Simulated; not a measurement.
Defect migration in Li2ZrO3 (C2/c): O vacancy, charge state +2. The step: one O atom jumps into the vacancy from a nearby O site; the atom moves 2.56 Å along (0.04, 0.28, 0.00) of the unit cell; from a vacant O site with 6 nearest neighbours to a vacant O site with 5 nearest neighbours; the moving atom starts with neighbours Li at 1.96, Li at 2.15, Li at 2.28; Zr at 2.11, Zr at 2.15 Å and ends with Li at 2.02, Li at 2.26, Li at 2.32, Li at 2.56; Zr at 2.06, Zr at 2.11 Å. DFT values are from the program (plane-wave PAW, 420 eV unless said) in a cell of 96 host sites, spin-restricted, static, with no finite-size correction. The charge state is imposed; whether it is stable for some Fermi level was not computed. Forms of the defect that were not tried may lie lower. The start lies 0.52 eV above the lowest site run (PBE). For the PBE band: the saddle point's order was not checked.

```tsv
Level	Forward barrier (eV)	Cost of the band or of the saddle's single point
CHGNet universal potential (has no charge state), its own band	0.84	-
PBE, the Γ point alone, band relaxed	0.90	around 30 core-minutes (rough)
PBE, a 2×2×2 k-point mesh shifted by half a step, same geometries	0.92	very roughly 4 core-minutes
```

The program is a code for electronic structure.
